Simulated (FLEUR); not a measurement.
Input and output of a self-consistent single point for ZnGeP₂ (I-42d, 8 atoms in the cell) (FLEUR).

Method of the run: PBE, all-electron FLAPW (FLEUR), scalar-relativistic valence.

The change in words: lattice scaled by 0.98. Reference geometry:
```
CELL_PARAMETERS angstrom
     -2.70274     2.70274     5.32829
      2.70274    -2.70274     5.32829
      2.70274     2.70274    -5.32829
ATOMIC_POSITIONS crystal
  Zn 0.75000 0.25000 0.50000
  Zn 0.00000 0.00000 0.00000
  Ge 0.25000 0.75000 0.50000
  Ge 0.50000 0.50000 0.00000
  P  0.12956 0.62500 0.00456
  P  0.37500 0.37956 0.50456
  P  0.62044 0.12500 0.99544
  P  0.87500 0.87044 0.49544
```

Reference input (self-consistent single point, DFT, PBE, all-electron FLAPW (FLEUR), scalar-relativistic valence): Kmax = 4.1 1/bohr; GmaxXC = 14.3 1/bohr; xcFunctional = pbe; jspins = 1; l_soc = F; mode = hist; fermiSmearingEnergy = 0.00073499 Htr; mesh (inpgen div1-3) = 5 5 5; inpgen gamma flag = false; Gmax = 14.3 1/bohr; numbands = 0; maxIterBroyd = 40. This run's input differs from it in these lines:

```diff
@@ -3,5 +3,5 @@
 &input film=f /
--5.1074308272 5.1074308272 10.0689993640
-5.1074308272 -5.1074308272 10.0689993640
-5.1074308272 5.1074308272 -10.0689993640
+-5.0052816815 5.0052816815 9.8676188098
+5.0052816815 -5.0052816815 9.8676188098
+5.0052816815 5.0052816815 -9.8676188098
 1.0
@@ -49,5 +49,5 @@
          <bravaisMatrix>
-            <row-1>   -5.1074308272000000     5.1074308272000000    10.0689993639999997</row-1>
-            <row-2>    5.1074308272000000    -5.1074308272000000    10.0689993639999997</row-2>
-            <row-3>    5.1074308272000000     5.1074308272000000   -10.0689993639999997</row-3>
+            <row-1>   -5.0052816814999996     5.0052816814999996     9.8676188097999997</row-1>
+            <row-2>    5.0052816814999996    -5.0052816814999996     9.8676188097999997</row-2>
+            <row-3>    5.0052816814999996     5.0052816814999996    -9.8676188097999997</row-3>
          </bravaisMatrix>
```

Output (repeated stretches shortened):

```
 Iteration:     1   Distance:      11.48615159 me/bohr^3
 Iteration:     2   Distance:      10.19233072 me/bohr^3
 Iteration:     3   Distance:       6.51127568 me/bohr^3
 Iteration:     4   Distance:       3.60580817 me/bohr^3
 Iteration:     5   Distance:       2.84956399 me/bohr^3
   [... 9 lines left out ...]
 Iteration:    15   Distance:       0.00033940 me/bohr^3
 Iteration:    16   Distance:       0.00005173 me/bohr^3
 Iteration:    17   Distance:       0.00001370 me/bohr^3
 Iteration:    18   Distance:       0.00000766 me/bohr^3
 Reset of history
 Run finished successfully
 Stop message:
   Structural relaxation: new displacements generated

[file out, last iteration]
             iter=     19
[...]
          total density-effective poten   -1.4544160745E+04
          total charge density-energy d   -3.9594457944E+02
 Updated energy parameters for spin:           1
[...]
 fermi energy and band-weighting factors:

[...]
FERMIE:
          first approx. to ef    (T=0)  :   0.251377 htr   (energy of the highest occ. eigenvalue)
          number of occ. states  (T=0)  :        648
          first approx. to seigv (T=0)  : -12.295445 htr
          sum of weights of occ. states :  36.000000
          sum of semicore charge        :   0.000000 e
FERHIS:  Fermi-Energy by histogram:
          bandgap                     :   0.041280 htr
   [... lines left out ...]
          charge neutrality (T=0)     :   0.000000    (zero if the highest occ. eigenvalue is "entirely" occupied)
 Direct bandgap for spin            1 :    4.5139565307985130E-002  Htr
 ---->    free energy=                     -9158.8774850782 htr
   [... lines left out ...]
 TOTAL FORCE FOR ATOM TYPE=  1  X=  5.005   Y=  0.000   Z= -4.934
                       FX_TOT= 0.000000 FY_TOT= 0.000000 FZ_TOT= 0.000000
 TOTAL FORCE FOR ATOM TYPE=  2  X=  0.000   Y=  5.005   Z= -4.934
                       FX_TOT= 0.000000 FY_TOT= 0.000000 FZ_TOT= 0.000000
 TOTAL FORCE FOR ATOM TYPE=  3  X= -2.503   Y=  2.548   Z= -2.467
                       FX_TOT= 0.000000 FY_TOT=-0.007675 FZ_TOT= 0.000000
```

The run converged in 18 iterations. FLEUR gives forces in its relaxation mode, with a further iteration, so its stop message speaks of a relaxation. Against the reference run the free energy goes up by 58.2 meV/atom, the largest force goes from 0.246 to 0.395 eV/Å and the gap on the mesh goes from 1.210 to 1.123 eV.

The starting cell comes from a database of computed structures (which also holds hypothetical and non-ambient phases and stackings), without a prior relaxation at this level. Its lattice was rescaled by a random factor within 2.5 % of one. For this run, on top of that: lattice scaled by 0.98. Values depend on the basis (sphere radii, cutoffs, local orbitals), which need not be converged.

Cost on one core of a shared machine: roughly 10 min.
